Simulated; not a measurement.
WSe2 (P-3m1, No. 164, 12 atoms in the cell; start mp-1028698; a measured phase of this formula has another space group)

Method: r²SCAN (plane waves, PAW).

Run with plane-wave cutoff 560 eV, 12×12×1 k mesh (along the axes of the cell as run), Fermi–Dirac smearing 0.01 eV, no spin polarisation, scalar-relativistic PAW data made under PBE.

Cell (relaxed at this level):

```
CELL_PARAMETERS angstrom
      3.31506     0.00000     0.00000
     -1.65753     2.87092     0.00000
      0.00000     0.00000    36.55112
ATOMIC_POSITIONS crystal
  W  0.66667 0.33333 0.90624
  W  0.33333 0.66667 0.09376
  W  0.66667 0.33333 0.28132
  W  0.33333 0.66667 0.71868
  Se 0.33333 0.66667 0.95170
  Se 0.66667 0.33333 0.04830
  Se 0.33333 0.66667 0.32675
  Se 0.66667 0.33333 0.67325
  Se 0.66667 0.33333 0.76414
  Se 0.33333 0.66667 0.23586
  Se 0.66667 0.33333 0.13922
  Se 0.33333 0.66667 0.86078
```

```
Item                                  Result
---------------  ---------------------------
band gap         1.45 eV (on the SCF k mesh)
direct gap at Γ                      2.90 eV
```

Note: the relaxation could not lower the start's symmetry, so the cell can be a saddle point above a distorted one; the cell holds a film of four WSe2 layers with a wide vacuum gap between its repeats, so it is no bulk crystal and its c length is no bulk lattice constant; the level has no dispersion term, so the spacing of the layers can rest on weak binding.

Spin–orbit coupling is not included.

The computed numbers hold no vibrational or temperature effects.

A start named mp-… is a Materials Project structure, which need not be a measured phase.
